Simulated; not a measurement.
Input and output of a self-consistent single point for ScZnFeO4 (R3m, 7 atoms in the cell) (unnamed code)

Method of the run: PBE (plane waves, PAW; the unnamed code).

Input as run:

Unnamed-code input:
```yaml
# ScZnFeO4
crystal:
  lattice:
    - [1.63625300, 0.94469100, 8.63067400]
    - [-1.63625300, 0.94469100, 8.63067400]
    - [0.00000000, -1.88938200, 8.63067400]
  atoms:
    - { symbol: Sc, position: [0.00000000, 0.00000000, 0.00000000] }
    - { symbol: Fe, position: [0.78290000, 0.78290000, 0.78290000], spin: 4.0 }
    - { symbol: Zn, position: [0.21710000, 0.21710000, 0.21710000] }
    - { symbol: O, position: [0.87180000, 0.87180000, 0.87180000] }
    - { symbol: O, position: [0.12820000, 0.12820000, 0.12820000] }
    - { symbol: O, position: [0.70720000, 0.70720000, 0.70720000] }
    - { symbol: O, position: [0.29280000, 0.29280000, 0.29280000] }
kpoints:
  mp_grid: { grid: [6, 6, 6] }
hamiltonian:
  xc: pbe
  pseudopotentials: { kind: paw }
magnetization:
  spin_polarized: true
scf:
  occupations: { method: methfessel_paxton, width: 0.1 }
output:
  forces: true
  eigenvalues: true
  stress: true
```

Output (repeated stretches shortened):

```
WARN basis.ecutwfc = 420 eV, the default
WARN dft: RAYON_NUM_THREADS=1 ignored (pool sized by the plan → 1); use --threads N
basis.fft_grid_basis auto: the FFT boxes are laid along the combinations [[1, 0, -1], [0, 1, -1], [0, 0, 1]] of the cell's own vectors, 3.273, 3.273 and 8.835 …
Pseudopotentials: kind: paw
Pseudopotential: Sc, paw, valence charge 11
Pseudopotential: Fe, paw, valence charge 16
Pseudopotential: Zn, paw, valence charge 12
Pseudopotential: O, paw, valence charge 6
Crystal: 7 atoms, lattice volume = 80.045 Å³
Basis set: ecut = 420 eV, 1595 PW (Γ), FFT grids on a1−a3, a2−a3, a3, exchange–correlation on 48×48×120 points (8 copies of the dense FFT grid, shifted against one another)
Bands: 41, of which v1, the nominal top of the filled ones, is band 32 counted from 1 (31 counted from 0)
Symmetry: 6 space group operations
Space group: R3m (ITA 160), of the structure as read, at distance tolerance 4.3e-5 Å
Magnetic group: BNS 160.65 (UNI 1295), of the structure as read, at distance tolerance 4.3e-5 Å
k-points: 32 of 216 (time reversal used)
Initial density: superposition of atomic densities (chi_scale 0.1, normalization cell, long waves kept (reshape's long-wave potential 0.04 eV rms))
Starting moments: Σ|m| = 4 μB on 1 of 7 sites
Initial wavefunctions: pseudopotential atomic-orbital guess
Eigensolver: davidson
Functional: x = pbe(κ = 0.804, μ = 0.2195149727645171), c = pbe(β = 0.06672455060314922)
SCF iter   1: F=—  HF=-12209.933474 eV  |F-HF|=—  |Δ(HF+E_count)|=         —  Δρ=4.70e-2 (↑4.70e-2 ↓4.50e-2)  dr2=5.55e0  dr2_m=2.01e-1  M=4.166 μB ∫|m|=4.167 μB  β_m=0.30  ethr=3.10e-3  ⟨swp⟩=5.9  Hψ=9009  notcnv=0
Mixer restart at iter 1: flushing history
all-band conjugate gradients solve this SCF's bands
preconditioner: auto → Resta (q_TF=auto, 2.622 Å⁻¹)
spin=Collinear: Resta preconditioning applied to the charge; magnetization (m = ρ↑ − ρ↓) channel mixes plain (no charge-response kernel on spin).
SCF iter   2: F=—  HF=-12209.395562 eV  |F-HF|=—  |Δ(HF+E_count)|=   5.38e-1  Δρ=3.57e-2 (↑3.57e-2 ↓2.95e-2)  dr2=1.98e0  dr2_m=4.26e-1  M=4.684 μB ∫|m|=4.685 μB  β_m=0.43  ethr=3.10e-3  ⟨swp⟩=2.4  Hψ=4839  notcnv=0  defer=139
   [... lines left out ...]
SCF iter  22: F=—  HF=-12209.059164 eV  |F-HF|=—  |Δ(HF+E_count)|=   4.24e-8  S|Δr|=    0.00e0  Δρ=1.22e-5 (↑5.31e-6 ↓1.22e-5)  dr2=2.88e-7  dr2_m=2.89e-8  M=4.546 μB ∫|m|=4.573 μB  β_m=0.68  ethr=2.27e-9  ⟨swp⟩=1.0  Hψ=2439  notcnv=0  defer=171
SCF iter  23: F=—  HF=-12209.059164 eV  |F-HF|=—  |Δ(HF+E_count)|=   1.18e-8  S|Δr|=    0.00e0  Δρ=6.27e-6 (↑3.91e-6 ↓6.27e-6)  dr2=1.11e-7  dr2_m=5.08e-9  M=4.546 μB ∫|m|=4.573 μB  β_m=0.77  ethr=4.57e-10  ⟨swp⟩=2.3  Hψ=3695  notcnv=0  defer=171
SCF iter  24: F=—  HF=-12209.059164 eV  |F-HF|=—  |Δ(HF+E_count)|=   6.47e-9  S|Δr|=    0.00e0  Δρ=1.22e-5 (↑5.10e-6 ↓1.22e-5)  dr2=1.74e-7  dr2_m=3.65e-8  M=4.546 μB ∫|m|=4.573 μB  β_m=0.63  ethr=1.59e-10  ⟨swp⟩=9.5  Hψ=9157  notcnv=0
SCF iter  25: F=-12209.059164 eV  HF=-12209.059164 eV  |F-HF|=1.61e-8  |Δ(HF+E_count)|=   6.72e-9  S|Δr|=    0.00e0  Δρ=3.28e-6 (↑1.36e-6 ↓3.28e-6)  dr2=1.97e-8  dr2_m=1.88e-9  M=4.546 μB ∫|m|=4.573 μB  ethr=1.59e-10  ⟨swp⟩=2.0  Hψ=7450  notcnv=0
SCF 1 converged in 25 iterations: F = -12209.059164 eV  dr2 = 1.97e-8
Stability not checked (fill_not_monotonic)
SCF converged after 25 iterations
Magnetization: 4.5460 μB (33.7730 up, 29.2270 down)
Absolute magnetization: 4.5754 μB (∫|ρ↑−ρ↓|, with the PAW one-centre terms)
Spin contamination: 0.0646 ħ² per cell (⟨S²⟩ above its minimum at these occupations)
Per-site moments (μB) at R_I (Å): [(0.015380777942656918, 0.8915339826515499), (3.4624658551377396, 0.7897803816219563), (0.00036791287898555033, 0.7897803816219561), (0.09031563852421622, 0.7897803816219561), (0.3451364055413737, [...]
Free energy (F): -12209.059164 eV
Harris-Foulkes:  -12209.059164 eV  (|F-HF|=1.61e-8)
Internal energy: -12209.056037 eV  (E = F + TS)
E sigma→0 (E₀):  -12209.058382 eV
Entropy (-TS):   -0.003127 eV (-0.447 meV/atom)
Fermi energy:    9.334151 eV
--- Per-component energies (eV) ---
  E_band       = -461.638414
  E_kinetic    = 1433.019736
  E_local      = -6742.604382  (includes V_loc(G=0)·N_el)
  E_nonlocal   = 1116.001112
  E_hartree    = 2698.320689
  E_xc         = -652.785145
  E_vxc        = -707.303271  (∫ρ·V_xc dr)
  E_paw        = -4784.865725  (= ΣΔE_a)
  E_vpaw       = -957.401187  (= ΣTr[D̂ρ^β])
  E_aug_tail   = 0.010716  (compensation charges beyond the density's cutoff)
  E_ewald      = -5276.153038
  E_smearing   = -0.003127  (= −TS)
  E_closure    = 0.000000  (closes the sum)
  Σ components = -12209.059164   (vs F -12209.059164, Δ=0.00e0)
--- Forces (eV/Å), atoms counted from 1 ---
  atom   1  Sc     0.00000000     0.00000000    -1.22229708
  atom   2  Fe     0.00000000    -0.00000000     0.72027148
  atom   3  Zn     0.00000000     0.00000000     0.34310877
  atom   4  O      0.00000000     0.00000000    -1.26943612
  atom   5  O     -0.00000000     0.00000000    -0.86579635
  atom   6  O      0.00000000     0.00000000     0.30134686
  atom   7  O     -0.00000000    -0.00000000     1.99275920
  max |Σ_I F_I| component: 4.32e-5 eV/Å
--- Stress (GPa, compression-positive) ---
        6.075752       0.000000       0.000000
        0.000000       6.075752      -0.000000
        0.000000      -0.000000       2.865387
  P = ⅓ Tr σ = 5.0056 GPa (50.056 kbar)
  The stress holds the Pulay correction. Without it, at fixed plane waves, as pw.x and ABINIT print it: P = 4.3332 GPa
--- Band table (eV; the first three rows and the last of 64) ---
  k-point 0 ↑: bands = ["-81.1007", "-47.1698", "-47.0674", "-47.0674", "-39.4761", "-18.2254", "-17.9019", "-17.9019", "-10.1265", "-8.8854", "-8.3552", "-7.5354", "2.5660", "2.5660", "3.3027", "3.4886", "3.4886", "3.6348", "4.6759", "4.8451", [...]
  k-point 1 ↑: bands = ["-81.1004", "-47.1693", "-47.0725", "-47.0687", "-39.4642", "-18.1938", "-18.0296", "-17.9236", "-9.9949", "-8.7331", "-8.2642", "-7.5750", "2.4667", "2.7748", "3.2293", "3.4828", "3.6579", "3.7488", "4.2778", "4.8618", [...]
  k-point 2 ↑: bands = ["-81.0997", "-47.1684", "-47.0826", "-47.0712", "-39.4402", "-18.2798", "-18.1220", "-17.9666", "-9.7258", "-8.5450", "-8.0527", "-7.5667", "2.3798", "3.1062", "3.2550", "3.5629", "3.8305", "4.0774", "4.3497", "4.8124", [...]
  k-point 31 ↓: bands = ["-76.6534", "-42.7748", "-42.7748", "-42.7339", "-39.4568", "-18.2055", "-17.8813", "-17.8813", "-9.5403", "-8.7705", "-8.1046", "-7.4896", "3.4978", "3.4978", "3.5230", "4.1682", "4.1682", "4.1966", "4.9600", "4.9600", [...]
```

The run converged in 25 iterations.

The starting cell was generated: these elements placed on a structure prototype, without a prior relaxation; it need not be a known phase or ordering of this composition. The magnetic order is the one reached from the typed start; others were not searched systematically. With a pressure of about 5 GPa the cell is away from its equilibrium volume at this level. Forces in this geometry exceed 1 eV/Å. The unnamed code's pressure includes its estimate of the finite-basis (Pulay) stress. Without the estimate this run gives 4.33 GPa.

Cost on one core of a shared machine: roughly 30 s.
